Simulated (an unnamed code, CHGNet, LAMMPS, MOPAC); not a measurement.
## Stishovite (SiO2), lattice parameter c

Reference value: 2.665 Å (measured, room temperature, not corrected to a static lattice; as tabulated in Hiroi (2015), arXiv:1503.02262).

```
level (code)                                 value (Å)
-------------------------------------------  ---------
ionic model pedone2006 (rigid ions, LAMMPS)      2.743
PM6 semi-empirical Hartree-Fock (MOPAC)          2.820
CHGNet 0.3.0                                     2.697
LDA (unnamed code)                                         …
PBE (unnamed code)                                     2.690
PBE-D3(BJ) (unnamed code)                              2.682
r²SCAN (unnamed code)                                      …
```

**Question.** Some entries are withheld; supply them.

**Answer.** 
- LDA (unnamed code), value (Å): 2.662
- r²SCAN (unnamed code), value (Å): 2.669

Differences against the reference: ionic model pedone2006 +2.93 %, PM6 semi-empirical Hartree-Fock (MOPAC) +5.82 %, CHGNet 0.3.0 +1.20 %, LDA -0.11 %, PBE +0.94 %, PBE-D3(BJ) +0.64 %, r²SCAN +0.15 %.

Leaving aside ionic model pedone2006 (such potentials are often fitted to it): The reference is not for a static lattice or low temperature, so close values are not ranked against it. Off by more than 1.75 %, or 2.45 % on the side where a correction would as a rule narrow the miss (bounds picked here): PM6 semi-empirical Hartree-Fock (MOPAC) (+5.82 %).

The reference isn't brought to a static lattice, while the calculations are for one, so the differences are not the levels' errors alone.  PM6 semi-empirical Hartree-Fock (MOPAC): the method was fitted mainly to molecules. PM6 semi-empirical Hartree-Fock (MOPAC): the run uses a supercell at the zone centre in place of a k mesh. Cutoffs differ between the levels. The unnamed code's density-functional and Hartree–Fock values are scalar-relativistic unless marked +SOC, with PAW data made under PBE.

Empirical potentials (ionic model pedone2006) are fitted to chosen data: where that held the value shown, agreement is built in, and what lay outside the fit can be far off. Machine-learned potentials (CHGNet 0.3.0) are trained on DFT data: a solid inside that data is no test of them.

Differences are worked out from the printed values.
